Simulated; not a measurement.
**The (110) surface of bcc W in its 1x1 cell, outermost plane spacing 2.25 Å in the ideal cut**

Level of theory: PBE (plane waves to 420 eV, PAW).

Model: 5-atom slab, 9.0 Å thick at the start (thin: gaps and levels are the slab's own), 14x14x1 mesh, Fermi-Dirac 0.1 eV, dipole correction, all atoms relaxed; symmetry of the start imposed; no spin, no spin-orbit, no U.

The surface energy (mean of both faces) comes out as 3.27 J/m^2. The surface energy before relaxation comes out as 3.33 J/m², the work function of the top face comes out as 4.76 eV and the energy released by relaxation comes out as 0.056 eV. The cost is about 2.7 core-minutes (a rough figure).
